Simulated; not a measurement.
Start of a relaxation of zinc blende CdTe, (001) cell, strained to CdSe +1.0% (held in plane at the lattice of CdSe strained by +1 %):

```xyz
4
Lattice="4.4255 0.0000 0.0000 0.0000 4.4255 0.0000 0.0000 0.0000 6.8467" Properties=species:S:1:pos:R:3 pbc="T T T"
Cd     0.0000     0.0000     0.0000
Te     2.2127     0.0000     1.7117
Cd     2.2127     2.2127     3.4234
Te     0.0000     2.2127     5.1351
```

The numbers are results of PBE (plane waves to 420 eV, PAW), not measurements. Spin–orbit coupling is left out. Its k-point mesh 7×7×5, Fermi–Dirac width 0.01 eV.

Held fixed: cell quantities a, b, angles; free forces relaxed under 0.01 eV/Å.

Q: What does it relax into, and how much energy is released?

A: The energy falls by 0.028 eV, and the end has space group I-4m2, which the start had and the run cannot lower.

```xyz
4
Lattice="4.4255 0.0000 0.0000 0.0000 4.4255 0.0000 0.0000 0.0000 7.0693" Properties=species:S:1:pos:R:3 pbc="T T T"
Cd     0.0000     0.0000     0.0000
Te     2.2127     0.0000     1.7673
Cd     2.2127     2.2127     3.5346
Te     0.0000     2.2127     5.3020
```
